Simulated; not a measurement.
**PtBi (P6_3/mmc): resistivity and electron-phonon coupling**

```yaml
crystal:
  lattice:
    - [4.36332, 0.00000, 0.00000]
    - [-2.18166, 3.77875, 0.00000]
    - [0.00000, 0.00000, 5.48305]
  atoms:
    - { symbol: Bi, position: [0.33333, 0.66667, 0.25000] }
    - { symbol: Bi, position: [0.66667, 0.33333, 0.75000] }
    - { symbol: Pt, position: [0.00000, 0.00000, 0.50000] }
    - { symbol: Pt, position: [0.00000, 0.00000, 0.00000] }
```

Calculation: PBEsol, DFPT electron-phonon coupling, linearised Boltzmann equation (plane waves, PAW, scalar-relativistic). Cell: relaxed with this functional, without spin-orbit coupling.

resistivity at 300 K: 10.0 (x), 10.0 (y), 14.1 (z) μΩ·cm
resistivity at 77 K: 2.2 (x), 2.2 (y), 3.1 (z) μΩ·cm
electron mean free path at 300 K (weighted by the current that each state carries): 9.4 nm
electron-phonon coupling λ: 0.49
transport coupling λ_tr: 0.46 (x), 0.46 (y), 0.51 (z)
logarithmic mean phonon energy: 7.9 meV
density of states at the Fermi level: 0.91 states/(eV·spin·cell)
Drude plasma energy: 7.4 (x), 7.4 (y), 6.5 (z) eV

A metal at this level (no band gap). Only scattering by harmonic phonons is included (no impurities, grain boundaries, electron-electron scattering or thermal expansion). Spin-orbit coupling is left out, which matters with elements this heavy. The self-energy correction of the phonons between q points moved λ by 4 %. The squared frequency of the phonon mode least converged on the k mesh is uncertain by 14 %. Halving the electron mesh (24x24x16) moves the resistivity by up to 3 % at 300 K, the mean free path by up to 5 %, the coupling by up to 2 %. Smearing 0.20 eV; phonons on a 4x4x3 q mesh, which this run doesn't test and which matters most at low temperature.

Formula and space group known from diffraction (Crystallography Open Database), not checked to be the room-temperature form: PtBi (P6_3/mmc).
